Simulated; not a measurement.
Consider a 20-atom cell of Ba(Zr,Sn)S3 started in the GdFeO3-type perovskite structure, site fractions Zr 0.500, Sn 0.500, short-range order -1.00 in the first shell of the mixed sites (0 is random, a negative value favours unlike neighbours), space group P2_1/c at the end, an ordered arrangement that its symmetry holds. Its start:

```
CELL_PARAMETERS angstrom
      0.00000     0.00204     7.12069
      7.23507     0.00000     0.00000
      0.00000    10.12773     0.00290
ATOMIC_POSITIONS crystal
  Ba 0.01728 0.05916 0.24986
  Ba 0.98272 0.94084 0.75014
  Ba 0.51728 0.44084 0.74986
  Ba 0.48272 0.55916 0.25014
  Sn 0.50000 0.00000 0.00000
  Zr 0.00000 0.50000 0.00000
  Sn 0.00000 0.50000 0.50000
  Zr 0.50000 0.00000 0.50000
  S  0.57850 0.98823 0.25253
  S  0.42150 0.01177 0.74747
  S  0.07850 0.51177 0.75253
  S  0.92150 0.48823 0.24747
  S  0.80069 0.20763 0.96153
  S  0.19931 0.79237 0.03847
  S  0.29348 0.29799 0.03912
  S  0.70652 0.70201 0.96088
  S  0.69931 0.70763 0.53847
  S  0.30069 0.29237 0.46153
  S  0.20652 0.79799 0.46088
  S  0.79348 0.20201 0.53912
```

Levels used, each named beside its values: PBE (plane waves to 420 eV, PAW); PBE with spin-orbit coupling (plane waves to 420 eV, PAW); HSE06 (plane waves to 420 eV, PAW). Geometries and values that name no level are of the first. Values not marked SOC have no spin–orbit coupling. Its k-point mesh 3×3×2, Fermi–Dirac width 0.01 eV. HSE06 ran on meshes of its own (2×2×2); its edges and gaps are taken over the mesh and over extra points off it, mostly where PBE has its edges.

Question: Predict the alloy's volume, bond lengths and gap.

Answer: 
| Item | Value |
|---|---|
| volume per atom | 25.49 Å³ |
| Ba–S bonds | 3.278 Å on average, from 3.136 to 3.463 (32) |
| S–Sn bonds | 2.597 Å on average, from 2.587 to 2.614 (12) |
| S–Zr bonds | 2.569 Å on average, from 2.552 to 2.593 (12) |
| PBE gap over the mesh and listed points off it | 0.76 eV |
| HSE06 gap (2×2×2 mesh) | 1.39 eV |
| PBE+SOC gap over the mesh and listed points off it | 0.72 eV |
